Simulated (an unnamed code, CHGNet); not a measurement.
For TaSi2 (P6₄22, No. 181), the machine-learned potential CHGNet 0.3.0 (trained on PBE and PBE+U data) gives:

| Item | Result |
|---|---|
| lattice constant a | 4.810 Å |
| c axis length | 6.589 Å |

Problem. What does r²SCAN+rVV10 (unnamed code, plane waves, PAW) give for the same quantities?

Solution. 
- lattice constant a: 4.770 Å (decreases by 0.8 %)
- lattice parameter c: 6.549 Å (drops by 0.6 %)

Changes are worked out from the printed values.

Unless a cell is named, each level is at its own relaxed cell (CHGNet 0.3.0 14.67, r²SCAN+rVV10 14.34 Å³/atom).

Levels without +SOC leave out spin–orbit coupling, which shifts energies and cells of such heavy elements.

The unnamed code's density-functional and Hartree–Fock values are scalar-relativistic unless marked +SOC, with PAW data made under PBE.
